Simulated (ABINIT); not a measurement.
ABINIT run on Y2CN2O2 (P-3m1, 7 atoms in the cell): self-consistent single point.

Method: LDA (PW92), norm-conserving pseudopotentials (PseudoDojo nc-sr-04 LDA standard) (plane waves; ABINIT 10.0.3).

```yaml
crystal:
  lattice:
    - [3.66940, 0.00000, 0.00000]
    - [-1.83470, 3.17779, 0.00000]
    - [0.00000, 0.00000, 8.10351]
  atoms:
    - { symbol: Y, position: [0.33333, 0.66667, 0.67752] }
    - { symbol: Y, position: [0.66667, 0.33333, 0.32248] }
    - { symbol: C, position: [0.00000, 0.00000, 0.00000] }
    - { symbol: N, position: [0.00000, 0.00000, 0.15015] }
    - { symbol: N, position: [0.00000, 0.00000, 0.84985] }
    - { symbol: O, position: [0.33333, 0.66667, 0.39666] }
    - { symbol: O, position: [0.66667, 0.33333, 0.60334] }
```

Reference input (self-consistent single point, DFT, PBEsol, plane waves, norm-conserving pseudopotentials (PseudoDojo nc-sr-04 PBEsol standard)): pseudos = [Y.upf, C.upf, N.upf, O.upf]; ecut = 1143 eV; occopt = 1; ngkpt = 7 7 3; nshiftk = 1; shiftk = 0 0 0; potentials = PseudoDojo nc-sr-04 PBEsol standard; nband = 26; kptopt = 1; nstep = 100; toldfe = 1e-09 Ha; diemac = 6. This run's input differs from it in these lines:

```diff
@@ -1,2 +1,2 @@
-# Y2C(NO)2, PseudoDojo nc-sr-04 PBEsol standard
+# Y2C(NO)2, PseudoDojo nc-sr-04 LDA standard
 pp_dirpath "./"
```

Its files differ too (potentials: PseudoDojo nc-sr-04 PBEsol standard → PseudoDojo nc-sr-04 LDA standard).

Output (repeated stretches shortened):

```
--- !BeginCycle
solver: {iscf: 7, nstep: 100, nline: 4, wfoptalg: 0, }
tolerances: {toldfe: 1.00E-09, }
...

     iter   Etot(hartree)      deltaE(h)  residm     vres2
 ETOT  1  -141.32413472685    -1.413E+02 1.928E-01 3.575E+03
 ETOT  2  -141.10910107783     2.150E-01 2.251E-02 3.900E+03
 ETOT  3  -141.84459873508    -7.355E-01 1.121E-02 8.963E+02
 ETOT  4  -141.89881840472    -5.422E-02 4.441E-03 2.003E+02
 ETOT  5  -141.90891743779    -1.010E-02 4.618E-03 1.782E+01
   [... 3 lines left out ...]
 ETOT  9  -141.91174654726    -3.106E-07 8.666E-04 5.219E-04
 ETOT 10  -141.91174656419    -1.693E-08 3.248E-04 1.653E-06
 ETOT 11  -141.91174656425    -6.125E-11 5.023E-04 3.850E-07
 ETOT 12  -141.91174656432    -6.233E-11 1.806E-04 3.277E-09
 At SCF step   12, etot is converged :
  for the second time, diff in etot=  6.233E-11 < toldfe=  1.000E-09

 Cartesian components of stress tensor (hartree/bohr^3)
  sigma(1 1)=  8.25295375E-05  sigma(3 2)=  0.00000000E+00
  sigma(2 2)=  8.25295376E-05  sigma(3 1)=  0.00000000E+00
  sigma(3 3)= -6.57047444E-05  sigma(2 1)=  5.66598352E-14

 ----iterations are completed or convergence reached----

 reduced coordinates (array xred) for    7 atoms
       0.333333333333      0.666666666667      0.677520000000
       0.666666666667      0.333333333333      0.322480000000
       0.000000000000      0.000000000000      0.000000000000
       0.000000000000      0.000000000000      0.150150000000
       0.000000000000      0.000000000000      0.849850000000
       0.333333333333      0.666666666667      0.396660000000
   [... lines left out ...]
 Fermi (or HOMO) energy (hartree) =   0.17129   Average Vxc (hartree)=  -0.39688
 Fermi (or HOMO) energy (eV) =   4.66102   Average Vxc (eV)= -10.79970
   [... lines left out ...]
total_energy        : -1.41911746564315E+02
total_energy_eV     : -3.86161501000462E+03
band_energy         : -1.35467973375208E+01
...

-Cartesian components of stress tensor (GPa)         [Pressure= -9.7437E-01 GPa]
- sigma(1 1)=  2.42810241E+00  sigma(3 2)=  0.00000000E+00
- sigma(2 2)=  2.42810242E+00  sigma(3 1)=  0.00000000E+00
- sigma(3 3)= -1.93309999E+00  sigma(2 1)=  1.66698962E-09

 Calculation completed.
```

The run converged in 12 iterations. Against the reference run the pressure goes from 3.05 to -0.97 GPa, the largest force goes from 1.479 to 1.164 eV/Å and the gap on the mesh goes from 3.942 to 3.762 eV.

The starting cell comes from a database of computed structures (which also holds hypothetical and non-ambient phases and stackings), without a prior relaxation at this level. Its lattice was rescaled by a random factor within 2.5 % of one. Forces in this geometry exceed 1 eV/Å.

Cost on one core of a shared machine: roughly 2 min.
